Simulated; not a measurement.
We consider MgCO3 (R-3c, No. 167), described by PBEsol (plane waves, PAW).

Settings: plane-wave cutoff 520 eV, 10×10×10 k mesh, Fermi–Dirac smearing 0.01 eV, scalar-relativistic PAW data made under PBE.

Cell (relaxed at this level):

Space group R-3c, hexagonal axes (No. 167); a = b = 4.6486 Å, c = 14.9325 Å, α = β = 90.00°, γ = 120.00°

```tsv
atom	site	symmetry	x	y	z
Mg	6b	-3.	0.0000	0.0000	0.0000
O	18e	.2	0.2772	0.2772	0.2500
C	6a	32	0.0000	0.0000	0.2500
```
(The calculation used a cell of 10 atoms; values per cell refer to that cell.)

Problem. Give the computed band gap, direct gap at Γ and bulk modulus B0.

Solution. 
* **band gap**: 5.03 eV (on the SCF k mesh)
* **direct gap at Γ**: 5.81 eV
* **bulk modulus B0**: 107 GPa

Note: the bulk modulus is −V dP/dV from two relaxed cells at ±2 % in volume.

The computed numbers hold no vibrational or temperature effects.

Cost on a shared machine: about 2.4 core-minutes (a rough figure).
